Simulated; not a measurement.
```
CELL_PARAMETERS angstrom
     -1.65463     1.65463     5.63997
      1.65463    -1.65463     5.63997
      1.65463     1.65463    -5.63997
ATOMIC_POSITIONS crystal
  Ta 0.74938 0.24938 0.50000
  Ta 0.99938 0.99938 0.00000
  P  0.16662 0.66662 0.50000
  P  0.41662 0.41662 0.00000
```

Computed with PBEsol, rigid bands (plane waves, PAW, scalar-relativistic). How the cell was made: cell and atoms relaxed with PBEsol.

Problem. Is this a good metal at this level?

Solution. No. No gap is resolved, and few carriers conduct, as in a semimetal or a zero-gap semiconductor. N(E_F) = 0.121 states/eV a cell at 300 K and the Drude plasma energy along the best axis is 1.34 eV, against 9 to 13 eV for Cu, Ag and Al at such levels.

Spin-orbit coupling is left out; it can open or close a small gap.

Structure: TaP (I4_1md), the known phase, a Weyl semimetal once spin-orbit coupling is included.
